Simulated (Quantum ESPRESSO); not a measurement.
# Worked example: self-consistent single point of ZrTiNi2 (Amm2, 4 atoms in the cell) in Quantum ESPRESSO

Method: PBEsol, SSSP 1.1.2 efficiency (PBE) pseudopotentials (plane waves; Quantum ESPRESSO 7.5).

Input as run:

```fortran
&CONTROL
  calculation = 'scf'
  prefix = 'zrtini2'
  outdir = './tmp'
  pseudo_dir = './'
  tprnfor = .true.
  tstress = .true.
/
&SYSTEM
  ibrav = 0
  nat = 4
  ntyp = 3
  ecutwfc = 50
  ecutrho = 400
  occupations = 'smearing'
  smearing = 'gauss'
  degauss = 0.0073499
  input_dft = 'pbesol'
/
&ELECTRONS
  conv_thr = 1e-10
  mixing_beta = 0.4
/
ATOMIC_SPECIES
Zr    91.2240  Zr_pbe_v1.uspp.F.UPF
Ti    47.8670  ti_pbe_v1.4.uspp.F.UPF
Ni    58.6934  ni_pbe_v1.4.uspp.F.UPF
ATOMIC_POSITIONS {alat}
Zr    0.5000000000    0.0000000000    0.3428335198
Ti    0.0000000000    0.0000000000    2.0464604301
Ni    0.0000000000    0.0000000000    1.3747764210
Ni    0.5000000000    0.0000000000    0.9839637763
K_POINTS {automatic}
6 8 8  0 0 0
CELL_PARAMETERS {bohr}
   7.7484496980     0.0000000000     0.0000000000
   0.0000000000     2.9545660089     9.1975219260
   0.0000000000    -2.9545660089     9.1975219260
```

Output, abridged:

```
     Message from routine setup:
     using ibrav=0 with symmetry is DISCOURAGED, use correct ibrav instead
     G-vector sticks info
     --------------------
     sticks:   dense  smooth     PW     G-vecs:    dense   smooth      PW
     Sum        2389    1185    383                56925    20099    3767

     bravais-lattice index     =            0
     lattice parameter (alat)  =       7.7484  a.u.
     unit-cell volume          =     421.1234 (a.u.)^3
     number of atoms/cell      =            4
     number of atomic types    =            3
     number of electrons       =        60.00
     number of Kohn-Sham states=           36
     kinetic-energy cutoff     =      50.0000  Ry
     charge density cutoff     =     400.0000  Ry
     scf convergence threshold =      1.0E-10
     mixing beta               =       0.4000
     number of iterations used =            8  plain     mixing
     Exchange-correlation= PBESOL
                           (   1   4  10   8   0   0   0)

     crystal axes: (cart. coord. in units of alat)
               a(1) = (   1.000000   0.000000   0.000000 )
               a(2) = (   0.000000   0.381311   1.187014 )
               a(3) = (   0.000000  -0.381311   1.187014 )

     reciprocal axes: (cart. coord. in units 2 pi/alat)
               b(1) = (  1.000000  0.000000 -0.000000 )
               b(2) = ( -0.000000  1.311267  0.421225 )
               b(3) = (  0.000000 -1.311267  0.421225 )

     ./Zr_pbe_v1.uspp.F.UPF
     Pseudo is Ultrasoft + core correction, Zval = 12.0
     Using radial grid of  887 points,  6 beta functions with:
     Q(r) pseudized with  6 coefficients,  rinner =    1.200   1.200   1.200
                                                       1.200   1.200

     ./ti_pbe_v1.4.uspp.F.UPF
     Pseudo is Ultrasoft + core correction, Zval = 12.0
     Using radial grid of  851 points,  6 beta functions with:
     Q(r) pseudized with  6 coefficients,  rinner =    1.000   1.000   1.000
                                                       1.000   1.000

     ./ni_pbe_v1.4.uspp.F.UPF
     Pseudo is Ultrasoft + core correction, Zval = 18.0
     Using radial grid of  865 points,  6 beta functions with:
     Q(r) pseudized with 10 coefficients,  rinner =    0.980   0.980   0.980
                                                       0.980   0.980

     atomic species   valence    mass     pseudopotential
     Zr               12.00    91.22400     Zr( 1.00)
     Ti               12.00    47.86700     Ti( 1.00)
     Ni               18.00    58.69340     Ni( 1.00)

      4 Sym. Ops. (no inversion) found

   Cartesian axes

     site n.     atom                  positions (alat units)
         1        Zr     tau(   1) = (   0.5000000   0.0000000   0.3428335  )
         2        Ti     tau(   2) = (   0.0000000   0.0000000   2.0464604  )
         3        Ni     tau(   3) = (   0.0000000   0.0000000   1.3747764  )
         4        Ni     tau(   4) = (   0.5000000   0.0000000   0.9839638  )

     number of k points=    84  Gaussian smearing, width (Ry)=  0.0073
                       cart. coord. in units 2pi/alat
        k(    1) = (   0.0000000   0.0000000   0.0000000), wk =   0.0052083
        k(    2) = (   0.0000000  -0.1639084   0.0526531), wk =   0.0208333
        k(    3) = (   0.0000000  -0.3278167   0.1053062), wk =   0.0208333
   [... 81 lines left out ...]

     Dense  grid:    56925 G-vectors     FFT dimensions: (  50,  64,  64)

     Smooth grid:    20099 G-vectors     FFT dimensions: (  36,  45,  45)

     Initial potential from superposition of free atoms

     starting charge      54.9978, renormalised to      60.0000

     negative rho (up, down):  6.821E-02 0.000E+00

     Self-consistent Calculation

     iteration #  1     ecut=    50.00 Ry     beta= 0.40
     Davidson diagonalization with overlap
     ethr =  1.00E-02,  avg # of iterations =  5.4

     negative rho (up, down):  5.991E-02 0.000E+00

     total energy              =    -848.91391055 Ry
     estimated scf accuracy    <     120.15607166 Ry

     iteration #  2     ecut=    50.00 Ry     beta= 0.40
     Davidson diagonalization with overlap
     ethr =  1.00E-02,  avg # of iterations =  4.7

     negative rho (up, down):  5.857E-02 0.000E+00

     total energy              =    -905.18589891 Ry
     estimated scf accuracy    <      94.56385070 Ry

     iteration #  3     ecut=    50.00 Ry     beta= 0.40
     Davidson diagonalization with overlap
     ethr =  1.00E-02,  avg # of iterations =  2.7

     negative rho (up, down):  6.067E-02 0.000E+00

     total energy              =    -902.48943094 Ry
     estimated scf accuracy    <      24.08824235 Ry

   [... 23 blocks of this kind left out ...]

     iteration # 27     ecut=    50.00 Ry     beta= 0.40
     Davidson diagonalization with overlap
     ethr =  1.77E-12,  avg # of iterations =  3.6

     negative rho (up, down):  6.306E-02 0.000E+00

     total energy              =    -904.01772005 Ry
     estimated scf accuracy    <          2.7E-10 Ry

     iteration # 28     ecut=    50.00 Ry     beta= 0.40
     Davidson diagonalization with overlap
     ethr =  4.58E-13,  avg # of iterations =  2.0

     negative rho (up, down):  6.306E-02 0.000E+00

     End of self-consistent calculation

          k = 0.0000 0.0000 0.0000 (  2503 PWs)   bands (ev):

   -88.2821 -88.2525 -48.7489 -48.7029 -48.6783 -48.6717 -48.6598 -48.5994
   -41.9593 -33.4323 -18.2333 -18.1878 -18.1440 -11.5341 -11.5270 -11.2397
     7.8761  11.1431  11.4981  11.7387  11.8988  12.5649  13.1068  13.1263
    13.1494  13.2955  13.4962  13.5859  14.9053  15.3878  15.5862  15.8886
    16.5957  17.0928  17.2725  17.8090

          k = 0.0000-0.1639 0.0527 (  2514 PWs)   bands (ev):

   -88.2820 -88.2525 -48.7488 -48.7028 -48.6782 -48.6728 -48.6597 -48.6005
   -41.9567 -33.4226 -18.2309 -18.1851 -18.1706 -11.5244 -11.5167 -11.3424
     8.1966  11.3542  11.6698  11.7643  11.9785  12.5786  12.9478  13.0952
    13.1193  13.3532  13.4396  13.5517  14.6690  15.3646  15.6145  15.9973
    16.1125  16.8196  17.2223  17.6181

   [... 82 blocks of this kind left out ...]

     the Fermi energy is    15.1147 ev

!    total energy              =    -904.01772005 Ry
     estimated scf accuracy    <          3.3E-11 Ry
     smearing contrib. (-TS)   =      -0.00099881 Ry
     internal energy E=F+TS    =    -904.01672124 Ry

     The total energy is F=E-TS. E is the sum of the following terms:
     one-electron contribution =    -554.39081325 Ry
     hartree contribution      =     305.77868099 Ry
     xc contribution           =    -105.64406513 Ry
     ewald contribution        =    -549.76052385 Ry

     convergence has been achieved in  28 iterations

     negative rho (up, down):  6.306E-02 0.000E+00

     Forces acting on atoms (cartesian axes, Ry/au):

     atom    1 type  1   force =     0.00000000    0.00000000   -0.00745551
     atom    2 type  2   force =     0.00000000    0.00000000    0.00885455
     atom    3 type  3   force =     0.00000000    0.00000000   -0.00387101
     atom    4 type  3   force =     0.00000000    0.00000000    0.00247197

     Total force =     0.012453     Total SCF correction =     0.000008

     negative rho (up, down):  6.306E-02 0.000E+00
          total   stress  (Ry/bohr**3)                   (kbar)     P=      -80.16
  -0.00062573   0.00000000   0.00000000          -92.05        0.00        0.00
   0.00000000  -0.00046792   0.00000000            0.00      -68.83        0.00
   0.00000000   0.00000000  -0.00054111            0.00        0.00      -79.60

   JOB DONE.
```

The run converged in 28 iterations.

The starting cell comes from a database of computed structures (which also holds hypothetical and non-ambient phases and stackings), without a prior relaxation at this level. Its lattice was rescaled by a random factor within 2.5 % of one. Spin polarisation is off. With a pressure of about -8 GPa the cell is away from its equilibrium volume at this level.

Cost on one core of a shared machine: roughly 3 min.
